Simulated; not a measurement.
The parent structure is Sc in the hcp (Mg type) structure (space group P6_3/mmc, No. 194; a = 3.2754 Å, c = 5.1051 Å; relaxed with 0.1 eV smearing). Axes: x lies along a and z along c of the hexagonal cell.

All numbers come from PBEsol, no SOC.

Before the change:

The shortest interatomic distance is 317.7 pm and the pressure comes out as 0.0 GPa. The band gap is zero.

Perturbation: uniaxial strain ε_zz = +0.50 %, all other strain components held at zero; the atoms relax in the strained cell.

Predict the new shortest interatomic distance.

The shortest interatomic distance increases by 1.0 pm (317.7 pm → 318.7 pm).

What does the calculation give for the pressure after the change?

The pressure (mean of the normal stresses, compression positive) goes from zero to -0.3 GPa.

Predict the new energy relative to the base.

The energy stays essentially unchanged.

Predict the new band gap.

The band gap remains zero.

Stability against distortions was not tested. All final runs are without spin polarisation.
